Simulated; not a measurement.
The reference is HgSe in the zinc blende structure (space group F-43m, No. 216).

```yaml
crystal:
  lattice:
    - [0.00000, 3.03148, 3.03148]
    - [3.03148, 0.00000, 3.03148]
    - [3.03148, 3.03148, 0.00000]
  atoms:
    - { symbol: Hg, position: [0.00000, 0.00000, 0.00000] }
    - { symbol: Se, position: [0.25000, 0.25000, 0.25000] }
```

Cartesian axes are those of the cell as printed.

Level of theory: LDA/PAW, no spin-orbit coupling.

Strains are applied to the cell and any free atomic positions relax.

One change was made to it. Results:

The pressure (mean of the normal stresses, compression positive) goes from zero to 0.6 GPa; the energy rises by 0.6 meV/atom; the shortest interatomic distance decreases by 0.0087 Å (2.625 Å → 2.617 Å).

Which change produced these results?
A. uniaxial strain ε_zz = −2.00 %
B. uniaxial strain ε_zz = −1.00 %
C. uniaxial strain ε_zz = +2.00 %
D. uniaxial strain ε_zz = +2.50 %

B, uniaxial strain ε_zz = −1.00 %. For comparison, the energy relative to the base in the other runs: uniaxial strain ε_zz = −2.00 % gives +2.4 meV/atom; uniaxial strain ε_zz = +2.00 % gives +2.3 meV/atom; uniaxial strain ε_zz = +2.50 % gives +3.6 meV/atom.

The mesh was chosen for an insulator and is coarse for the gapless case. Whether these cells are dynamically stable was not tested. The final runs are not spin-polarised. Gaps under 0.05 eV, about the width of the smearing, are given as zero.
